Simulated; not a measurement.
Start of a relaxation of (GaN)2/(ZnO)8 wurtzite (11-20) superlattice on ZnO:

```xyz
40
Lattice="5.6802 0.0000 0.0000 0.0000 5.2938 0.0000 0.0000 0.0000 16.2882" Properties=species:S:1:pos:R:3 pbc="T T T"
Ga     0.0000     0.0000     0.0000
N      0.0000     1.9905     0.0000
Ga     3.7868     2.6469     0.0000
N      3.7868     4.6374     0.0000
Ga     2.8401     0.0000     1.5851
N      2.8401     1.9905     1.5851
Ga     0.9467     2.6469     1.5851
N      0.9467     4.6374     1.5851
Zn     0.0000     0.0000     3.1976
O      0.0000     1.9905     3.1976
Zn     3.7868     2.6469     3.1976
O      3.7868     4.6374     3.1976
Zn     2.8401     0.0000     4.8373
O      2.8401     1.9905     4.8373
Zn     0.9467     2.6469     4.8373
O      0.9467     4.6374     4.8373
Zn     0.0000     0.0000     6.4771
O      0.0000     1.9905     6.4771
Zn     3.7868     2.6469     6.4771
O      3.7868     4.6374     6.4771
Zn     2.8401     0.0000     8.1168
O      2.8401     1.9905     8.1168
Zn     0.9467     2.6469     8.1168
O      0.9467     4.6374     8.1168
Zn     0.0000     0.0000     9.7566
O      0.0000     1.9905     9.7566
Zn     3.7868     2.6469     9.7566
O      3.7868     4.6374     9.7566
Zn     2.8401     0.0000    11.3963
O      2.8401     1.9905    11.3963
Zn     0.9467     2.6469    11.3963
O      0.9467     4.6374    11.3963
Zn     0.0000     0.0000    13.0360
O      0.0000     1.9905    13.0360
Zn     3.7868     2.6469    13.0360
O      3.7868     4.6374    13.0360
Zn     2.8401     0.0000    14.6758
O      2.8401     1.9905    14.6758
Zn     0.9467     2.6469    14.6758
O      0.9467     4.6374    14.6758
```

Computed with PBE (plane waves to 420 eV, PAW). No spin–orbit coupling. Its k-point mesh 4×5×2, Fermi–Dirac width 0.01 eV.

Held fixed: cell quantities a, b, angles; free forces relaxed under 0.02 eV/Å.

Question: What does it relax into, and how much energy is released?

Answer: The energy falls by 0.339 eV, and the end has space group Pca2_1, which the start had and the run cannot lower.

```xyz
40
Lattice="5.6802 0.0000 0.0000 0.0000 5.2938 0.0000 0.0000 0.0000 16.3016" Properties=species:S:1:pos:R:3 pbc="T T T"
Ga    -0.0212    -0.0450     0.0400
N     -0.0555     1.9026     0.0354
Ga     3.8080     2.6019     0.0400
N      3.8423     4.5495     0.0354
Ga     2.8189    -0.0450     1.5464
N      2.7846     1.9026     1.5510
Ga     0.9679     2.6019     1.5464
N      1.0022     4.5495     1.5510
Zn     0.0357    -0.0496     3.1527
O      0.0355     2.0176     3.1737
Zn     3.7511     2.5973     3.1527
O      3.7513     4.6645     3.1737
Zn     2.8273     0.0130     4.8451
O      2.8567     2.0217     4.8526
Zn     0.9595     2.6599     4.8451
O      0.9301     4.6686     4.8526
Zn    -0.0072     0.0191     6.4872
O      0.0073     2.0261     6.4790
Zn     3.7940     2.6660     6.4872
O      3.7795     4.6730     6.4790
Zn     2.8359     0.0201     8.1221
O      2.8444     2.0268     8.1267
Zn     0.9510     2.6670     8.1221
O      0.9425     4.6737     8.1267
Zn    -0.0042     0.0201     9.7659
O      0.0042     2.0268     9.7613
Zn     3.7911     2.6670     9.7659
O      3.7826     4.6737     9.7613
Zn     2.8329     0.0191    11.4008
O      2.8474     2.0261    11.4090
Zn     0.9539     2.6660    11.4008
O      0.9394     4.6730    11.4090
Zn    -0.0128     0.0130    13.0429
O      0.0166     2.0217    13.0355
Zn     3.7996     2.6599    13.0429
O      3.7703     4.6686    13.0355
Zn     2.8758    -0.0496    14.7354
O      2.8756     2.0176    14.7143
Zn     0.9110     2.5973    14.7354
O      0.9112     4.6645    14.7143
```
